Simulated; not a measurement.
Structures of equal composition on the (0001) surface of hcp Ti: a layer of Cr in place of the second plane; a layer of Cr in place of the third plane. The slabs share one bottom face, and each structure is named by its start. These are constructed structures in small cells; real faces may alloy, dewet or reconstruct in larger ones, and not all known structures of the face are among them. Slabs of about 12 Å with all that they carry, Fermi-Dirac smearing of 0.1 eV. Bottom of the slabs: a bare face, its two planes held. Relaxed from the named starts with such symmetry as they have, on meshes of like density; energies extrapolated to zero smearing; no spin-orbit coupling, no U. Spin-polarised runs, if any, are marked in brackets, and their order is one that fits the cell; the others ran without spin.

The numbers are results of PBE (plane waves to 420 eV, PAW), not measurements.

Q: Rank these by energy per 1x1 cell (lowest first), as PBE gives it.

A: a layer of Cr in place of the second plane (0.000 eV [spin, 0.3 μB a cell]), a layer of Cr in place of the third plane (0.155 eV [spin, 3.3 μB a cell])
